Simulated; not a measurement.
Consider the energy of configuration A over configuration B. The value is E(A) − E(B).

Cell A: a cell of 64 sites of AlN (wurtzite, P6₃mc) with composition Mg4Ti4Al24N32, with the metals placed as in cell B but the polarity reversed (the N atom bonded along c lies below its metal atom, in cell B above it), no site empty; spin state with PBE: run without spin, k-point mesh 4×2×2.
```
CELL_PARAMETERS angstrom
      6.26042     0.00000     0.00000
      0.00000    10.84337     0.00000
      0.00000     0.00000    10.03608
ATOMIC_POSITIONS crystal
  Ti 0.25298 0.08775 0.25451
  Al 0.50530 0.17182 0.50404
  N  0.25211 0.08410 0.55803
  N  0.48810 0.17625 0.31703
  Al 0.00210 0.33816 0.25242
  Mg 0.25119 0.41836 0.49993
  N  0.98650 0.33313 0.56083
  N  0.25032 0.41990 0.29713
  Al 0.24871 0.08479 0.75203
  Al 0.50425 0.16349 0.99779
  N  0.26240 0.07837 0.06537
  N  0.49659 0.16679 0.80659
  Al 0.00153 0.33258 0.74521
  Al 0.24800 0.41956 0.99802
  N  0.00006 0.34594 0.06265
  N  0.24886 0.41778 0.80855
  Al 0.25320 0.58072 0.24543
  Al 0.49835 0.66315 0.50028
  N  0.25010 0.59539 0.56462
  N  0.49831 0.66361 0.31051
  Ti 0.00015 0.82897 0.25291
  Ti 0.25305 0.91519 0.50945
  N  0.99748 0.83057 0.55809
  N  0.26010 0.91225 0.31612
  Al 0.25006 0.58421 0.74959
  Al 0.49585 0.66775 0.99845
  N  0.25108 0.58366 0.05607
  N  0.50111 0.66584 0.80981
  Al 0.99789 0.83247 0.75248
  Al 0.25571 0.91521 0.00127
  N  0.01403 0.82741 0.06566
  N  0.25003 0.91582 0.80747
  Mg 0.74920 0.08477 0.24807
  Al 0.99518 0.17172 0.50572
  N  0.74852 0.08150 0.55467
  N  0.01287 0.17522 0.31587
  Al 0.49469 0.33660 0.25022
  Al 0.74813 0.41466 0.50096
  N  0.51305 0.33098 0.56525
  N  0.74653 0.41687 0.30796
  Al 0.75028 0.08357 0.74980
  Mg 0.99895 0.16748 0.99622
  N  0.73892 0.08948 0.05381
  N  0.00123 0.16728 0.79287
  Al 0.49701 0.33250 0.74903
  Ti 0.74788 0.41664 0.00291
  N  0.49162 0.33263 0.05791
  N  0.75028 0.41811 0.81104
  Al 0.74554 0.58093 0.25219
  Al 0.00049 0.66181 0.50291
  N  0.74897 0.58312 0.55945
  N  0.99980 0.65998 0.31080
  Al 0.50544 0.82584 0.24545
  Al 0.74914 0.91695 0.50471
  N  0.50418 0.83017 0.56111
  N  0.74805 0.90296 0.31565
  Al 0.74936 0.58475 0.74928
  Al 0.00387 0.66579 0.99922
  N  0.74894 0.58804 0.06120
  N  0.99839 0.66666 0.81038
  Al 0.50321 0.83181 0.75381
  Mg 0.74711 0.91896 0.99788
  N  0.48686 0.82577 0.06223
  N  0.75082 0.91547 0.79307
```

Cell B: a supercell of 64 sites of AlN (wurtzite, P6₃mc) with Ti on an Al site (4 N at 1.81–2.00 Å); Mg on an Al site (4 N at 2.00–2.04 Å); Ti on an Al site (4 N at 1.81–1.99 Å); Ti on an Al site (4 N at 1.90–1.94 Å) and more; the closest two of these centres are 3.1 Å apart, the farthest 8.0 Å; spin state with PBE: run without spin, k-point mesh 4×2×2.
```xyz
64
Lattice="6.2604 0.0000 0.0000 0.0000 10.8434 0.0000 0.0000 0.0000 10.0361" Properties=species:S:1:pos:R:3 pbc="T T T"
Ti     1.5871     0.9515     2.4385
Al     3.1894     1.8508     5.0438
N      1.5781     0.9327     4.4391
N      3.0730     1.9022     1.8375
Al     0.0196     3.6509     2.5597
Mg     1.5712     4.5337     5.0132
N     -0.0855     3.5863     4.4106
N      1.5649     4.5503     1.9204
Al     1.5721     0.9385     7.5470
Al     3.1269     1.7783     9.9678
N      1.6427     0.8195     9.4046
N      3.1087     1.8293     6.9219
Al     0.0098     3.6406     7.4992
Al     1.5562     4.5514    10.0442
N     -0.0020     3.7580     9.4051
N      1.5631     4.5380     7.0419
Al     1.5741     6.3191     2.5221
Al     3.1199     7.1970     5.0303
N      1.5596     6.4684     4.3722
N      3.1278     7.1953     1.9054
Ti    -0.0117     8.9862     2.4604
Ti     1.5725     9.9411     5.0066
N     -0.0368     9.0174     4.4458
N      1.6108     9.8894     1.8934
Al     1.5687     6.3120     7.5503
Al     3.1028     7.2365    10.0305
N      1.5755     6.3197     9.4581
N      3.1249     7.2196     6.9182
Al    -0.0140     9.0074     7.5606
Al     1.5968     9.9018     9.9435
N      0.0939     8.9668     9.4179
N      1.5653     9.9355     6.9050
Mg     4.7011     0.9211     2.5326
Al     6.2130     1.8494     5.0442
N      4.6974     0.8769     4.5707
N      6.3665     1.8918     1.9934
Al     3.1132     3.6377     2.5221
Al     4.6843     4.4905     5.0135
N      3.2120     3.5691     4.3700
N      4.6969     4.5302     1.9014
Al     4.6824     0.9273     7.5382
Mg     6.2691     1.8114     9.9850
N      4.6195     0.9828     9.3655
N      6.2750     1.8238     6.9504
Al     3.0982     3.6225     7.5041
Ti     4.6800     4.5210     9.9960
N      3.0805     3.6172     9.4308
N      4.6765     4.5208     6.9395
Al     4.6678     6.3108     2.5244
Al     6.2605     7.1754     5.0424
N      4.6885     6.3231     4.4231
N      6.2377     7.1529     1.8796
Al     3.1543     8.9627     2.5036
Al     4.6842     9.9691     5.0814
N      3.1548     9.0259     4.4308
N      4.7038     9.8056     1.9998
Al     4.6856     6.3227     7.4922
Al     6.2857     7.2238     9.9875
N      4.6845     6.3659     9.4152
N      6.2589     7.2172     6.9334
Al     3.1484     9.0015     7.5572
Mg     4.6902     9.9547     9.9660
N      3.0606     8.9430     9.3989
N      4.6971     9.9148     6.9662
```

Computed with an electronic-structure code (plane waves, PAW), the program's default PAW set, cutoff 420 eV, 500 eV for r2SCAN. The structures are at rest with PBE, within the held lattices; other levels are single points on them. HSE06 runs on coarser k-point meshes, mended by the PBE difference between the two meshes. Neutral cells; Fermi-Dirac smearing of at most 0.05 eV in the solids, energies taken to zero width. The lattices are those relaxed with PBE, so at other levels the solids can be strained, which adds to the spread. Larger cells are relaxed from a start prepared with the learned potential CHGNet, on a coarser mesh till forces fall under 0.03 eV/Å, which some starts already meet. A dispersion term (D3(BJ), or D4 for r2SCAN) was computed beside these levels and is taken off wherever the name lacks it. Nuclei at rest; no vibrational terms. The structures are the rest points that the relaxations reached, not proven lowest. Values are for these cell sizes.

Predict the value from PBE.

0.23 eV for A less B, so B lies lower.

What do the other levels give, and how wide is the spread?


| Functional | value (eV) | less PBE |
|---|---|---|
| r2SCAN | 0.25 | 0.02 |
| HSE06 | 0.27 | 0.04 |

The levels shown span only 0.04 eV, too little to tell them apart.

The program is a first-principles code.
